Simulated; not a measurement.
W: response to strain

Take W in the bcc (W type) structure (space group Im-3m, No. 229; relaxed with 0.1 eV smearing) as the base.

```
W
1.0
   -1.59190     1.59190     1.59190
    1.59190    -1.59190     1.59190
    1.59190     1.59190    -1.59190
W
1
Cartesian
  0.00000   0.00000   0.00000
```

Cartesian axes are those of the cell as printed.

Strains are applied to the cell and any free atomic positions relax.

Calculations: PBE (PAW, no SOC).

Candidates:
(a) tensor shear ε_xy = +0.57 %
(b) tensor shear ε_xy = +2.00 %
(c) tensor shear ε_xy = +1.71 %
(d) tensor shear ε_xy = +0.29 %
(e) tensor shear ε_xy = +1.43 %

Notes on the quantities. energy relative to the base: free energy F.

### Question
Order them by energy relative to the base, highest first.

### Answer
(b) tensor shear ε_xy = +2.00 % (+11 meV/atom), (c) tensor shear ε_xy = +1.71 % (+8.3 meV/atom), (e) tensor shear ε_xy = +1.43 % (+5.8 meV/atom), (a) tensor shear ε_xy = +0.57 % (+0.9 meV/atom), (d) tensor shear ε_xy = +0.29 % (+0.2 meV/atom)

Whether these cells are dynamically stable was not tested. The final runs are not spin-polarised.
